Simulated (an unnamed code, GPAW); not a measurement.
An unnamed-code input for a self-consistent single point of Nb₃Au (Pm-3n, 8 atoms in the cell) (DFT, LDA (PW92), plane waves, PAW files made with PBE):

Unnamed-code input:
```yaml
# Nb3Au
crystal:
  lattice:
    - [5.29342000, 0.00000000, 0.00000000]
    - [0.00000000, 5.29342000, 0.00000000]
    - [0.00000000, 0.00000000, 5.29342000]
  atoms:
    - { symbol: Nb, position_ang: [2.64671000, 1.32335500, 0.00000000] }
    - { symbol: Nb, position_ang: [2.64671000, 3.97006500, 0.00000000] }
    - { symbol: Nb, position_ang: [1.32335500, 0.00000000, 2.64671000] }
    - { symbol: Nb, position_ang: [3.97006500, 0.00000000, 2.64671000] }
    - { symbol: Nb, position_ang: [0.00000000, 2.64671000, 1.32335500] }
    - { symbol: Nb, position_ang: [0.00000000, 2.64671000, 3.97006500] }
    - { symbol: Au, position_ang: [2.64671000, 2.64671000, 2.64671000] }
    - { symbol: Au, position_ang: [0.00000000, 0.00000000, 0.00000000] }
basis:
  ecutwfc: 420.0
kpoints:
  mp_grid:
    grid: [5, 5, 5]
hamiltonian:
  xc: lda
  pseudopotentials:
    paw: { folder: ./paw }
    kind: paw
scf:
  occupations:
    method: fermi_dirac
    width: 0.05
output:
  forces: true
  eigenvalues: true
  stress: true
```

Problem. Write the same calculation as an input for GPAW.

Solution. One input that does it (others would too):

```python
from ase import Atoms
from ase.units import GPa
from gpaw import GPAW

atoms = Atoms(['Nb', 'Nb', 'Nb', 'Nb', 'Nb', 'Nb', 'Au', 'Au'],
              cell=[[5.293420, 0.000000, 0.000000],
                    [0.000000, 5.293420, 0.000000],
                    [0.000000, 0.000000, 5.293420]],
              scaled_positions=[[0.500000, 0.250000, 0.000000],
                                [0.500000, 0.750000, 0.000000],
                                [0.250000, 0.000000, 0.500000],
                                [0.750000, 0.000000, 0.500000],
                                [0.000000, 0.500000, 0.250000],
                                [0.000000, 0.500000, 0.750000],
                                [0.500000, 0.500000, 0.500000],
                                [0.000000, 0.000000, 0.000000]],
              pbc=True)

calc = GPAW(mode={'name': 'pw', 'ecut': 600},
            xc='LDA',
            kpts=(5, 5, 5),
            occupations={'name': 'fermi-dirac', 'width': 0.05},
            nbands=-16,
            convergence={'forces': 0.001},
            symmetry={'symmorphic': False, 'tolerance': 0.0005},
            maxiter=100,
            txt='-')

atoms.calc = calc

energy = atoms.get_potential_energy()
print('Energy (eV):', round(energy, 6))
forces = atoms.get_forces()
print('Forces (eV/Ang):')
print(forces.round(5))
stress = atoms.get_stress()
print('Stress (GPa, Voigt):', (stress / GPa).round(4))
```

Basis, cutoffs, solver keys and any potentials are the target program's own. This input uses DFT LDA (Perdew-Wang 92), plane waves, GPAW PAW datasets LDA (gpaw-data 1.0.1). LDA parametrisations can differ slightly between programs. Both were run: pressure -15.11 GPa in the unnamed code and -15.39 in GPAW. The unnamed code's pressure is the one without its finite-basis correction.

On GPAW: the starting cell comes from a database of computed structures (which also holds hypothetical and non-ambient phases and stackings), without a prior relaxation at this level. Its lattice was rescaled by a random factor within 2.5 % of one. Spin polarisation is off. With a pressure of about -15 GPa the cell is away from its equilibrium volume at this level.

On the unnamed code: the starting cell comes from a database of computed structures (which also holds hypothetical and non-ambient phases and stackings), without a prior relaxation at this level. Its lattice was rescaled by a random factor within 2.5 % of one. Spin polarisation is off. With a pressure of about -15 GPa the cell is away from its equilibrium volume at this level.
